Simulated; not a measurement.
A set of cells, compared by their work function (top / bottom face where they differ).

Cell A: a slab of Y (hcp, P6₃/mmc) cut along (0001), 40 atoms, hexagonal cell of 10.96 Å (104.0 Å²), symmetry P3 within 0.02 Å, 12.3 Å thick under 15 Å of vacuum, in-plane vectors held at the crystal's; planes from bottom to top: Y9 × 4 | Sn | H3; added, foreign or displaced atoms, above the top plane: SnH3 bound through Sn to 1 Y at 3.17 Å; spin state with PBE: run without spin, k-point mesh 4×4×1.
```yaml
crystal:
  lattice:
    - [10.95762, 0.00000, 0.00000]
    - [5.47881, 9.48958, 0.00000]
    - [0.00000, 0.00000, 27.49237]
  atoms:
    - { symbol: Y, position: [0.88899, 0.22203, 0.28635] }
    - { symbol: Y, position: [0.22214, 0.22228, 0.28641] }
    - { symbol: Y, position: [0.55558, 0.22214, 0.28641] }
    - { symbol: Y, position: [0.88856, 0.55570, 0.28644] }
    - { symbol: Y, position: [0.22228, 0.55558, 0.28641] }
    - { symbol: Y, position: [0.55570, 0.55575, 0.28644] }
    - { symbol: Y, position: [0.88898, 0.88899, 0.28635] }
    - { symbol: Y, position: [0.22203, 0.88898, 0.28635] }
    - { symbol: Y, position: [0.55575, 0.88856, 0.28644] }
    - { symbol: Y, position: [0.00000, 0.00000, 0.38769] }
    - { symbol: Y, position: [0.33349, 0.99961, 0.38699] }
    - { symbol: Y, position: [0.66702, 0.99947, 0.38711] }
    - { symbol: Y, position: [0.99947, 0.33351, 0.38711] }
    - { symbol: Y, position: [0.33333, 0.33333, 0.38712] }
    - { symbol: Y, position: [0.66690, 0.33349, 0.38699] }
    - { symbol: Y, position: [0.99961, 0.66690, 0.38699] }
    - { symbol: Y, position: [0.33351, 0.66702, 0.38711] }
    - { symbol: Y, position: [0.66667, 0.66667, 0.38770] }
    - { symbol: Y, position: [0.88764, 0.22354, 0.49288] }
    - { symbol: Y, position: [0.22004, 0.21976, 0.49139] }
    - { symbol: Y, position: [0.56020, 0.22004, 0.49139] }
    - { symbol: Y, position: [0.89072, 0.55504, 0.49319] }
    - { symbol: Y, position: [0.21976, 0.56020, 0.49139] }
    - { symbol: Y, position: [0.55504, 0.55424, 0.49319] }
    - { symbol: Y, position: [0.88883, 0.88764, 0.49288] }
    - { symbol: Y, position: [0.22354, 0.88883, 0.49288] }
    - { symbol: Y, position: [0.55424, 0.89072, 0.49319] }
    - { symbol: Y, position: [0.00000, 0.00000, 0.59334] }
    - { symbol: Y, position: [0.33212, 0.00229, 0.59476] }
    - { symbol: Y, position: [0.66737, 0.00031, 0.59344] }
    - { symbol: Y, position: [0.00031, 0.33232, 0.59344] }
    - { symbol: Y, position: [0.33333, 0.33333, 0.58903] }
    - { symbol: Y, position: [0.66559, 0.33212, 0.59476] }
    - { symbol: Y, position: [0.00229, 0.66559, 0.59476] }
    - { symbol: Y, position: [0.33232, 0.66737, 0.59344] }
    - { symbol: Y, position: [0.66667, 0.66667, 0.59329] }
    - { symbol: Sn, position: [0.33333, 0.33333, 0.70432] }
    - { symbol: H, position: [0.47543, 0.33233, 0.73407] }
    - { symbol: H, position: [0.19225, 0.47543, 0.73407] }
    - { symbol: H, position: [0.33233, 0.19225, 0.73407] }
```

Cell B: a slab of Y (hcp, P6₃/mmc) cut along (0001), 40 atoms, hexagonal cell of 10.96 Å (104.0 Å²), symmetry P3m1 within 0.02 Å, 11.8 Å thick under 15 Å of vacuum, in-plane vectors held at the crystal's; planes from bottom to top: Y9 × 4 | Sn | H3; added, foreign or displaced atoms, above the top plane: SnH3 bound through Sn to 3 Y at 3.30 Å; spin state with PBE: run without spin, k-point mesh 4×4×1.
```xyz
40
Lattice="10.9576 0.0000 0.0000 5.4788 9.4896 0.0000 0.0000 0.0000 27.2019" Properties=species:S:1:pos:R:3 pbc="T T T"
Y     10.9595     2.1077     7.8909
Y      3.6507     2.1077     7.8909
Y      7.3051     2.1081     7.8938
Y     12.7839     5.2695     7.8940
Y      5.4782     5.2723     7.8938
Y      9.1319     5.2723     7.8938
Y     14.6123     8.4364     7.8940
Y      7.3051     8.4373     7.8909
Y     10.9555     8.4364     7.8940
Y      0.0018     0.0010    10.6686
Y      3.6508     0.0010    10.6686
Y      7.3051     0.0006    10.6631
Y      1.8263     3.1611    10.6686
Y      5.4764     3.1618    10.6617
Y      9.1338     3.1618    10.6617
Y      3.6531     6.3261    10.6631
Y      7.3051     6.3291    10.6617
Y     10.9571     6.3261    10.6631
Y     10.9554     2.1102    13.5657
Y      3.6549     2.1100    13.5657
Y      7.3051     2.1081    13.5538
Y     12.7840     5.2716    13.5552
Y      5.4782     5.2723    13.5538
Y      9.1319     5.2723    13.5538
Y     14.6104     8.4354    13.5552
Y      7.3050     8.4325    13.5657
Y     10.9573     8.4353    13.5552
Y      0.0013     0.0010    16.3363
Y      3.6511     0.0006    16.3363
Y      7.3051    -0.0058    16.3095
Y      1.8265     3.1616    16.3363
Y      5.5097     3.1805    16.3630
Y      9.1009     3.1812    16.3630
Y      3.6474     6.3292    16.3095
Y      7.3047     6.2910    16.3630
Y     10.9626     6.3294    16.3095
Sn     7.3051     4.2176    18.9343
H      8.6776     3.4228    19.6960
H      7.3071     5.8036    19.6960
H      5.9306     3.4263    19.6960
```

Plane-wave PAW calculations with the program, its PAW set soft_1, cutoff 420 eV, 500 eV for r2SCAN. The structures are at rest with PBE, within the held lattices; other levels are single points on them. Neutral cells; Fermi-Dirac smearing of at most 0.10 eV in the solids, energies taken to zero width. The lattices are those relaxed with PBE, so at other levels the solids can be strained, which adds to the spread. Larger cells are relaxed on a coarser mesh till forces fall under 0.03 eV/Å, which some starts already meet. Cells are local rest points, mostly with their start's symmetry. Spin-orbit coupling is left out. No correction for cell size. A dispersion term ran beside these levels; it doesn't touch the electrons. Vacuum level less Fermi level; the slabs are metallic.

Q: What does PBE give for the work function (top / bottom face where they differ) of each cell (eV)?

A: 
```json
[
 {"cell": "A", "PBE": "4.14 / 3.35"},
 {"cell": "B", "PBE": "3.74 / 3.35"}
]
```

With PBE the top face's value of A exceeds that of B by 0.4 eV.

Q: How do the other levels compare?

A: 
```
system       r2SCAN
------  -----------
A       4.13 / 3.39
B       3.73 / 3.39
```

With r2SCAN the top face's value of A exceeds that of B by 0.4 eV.
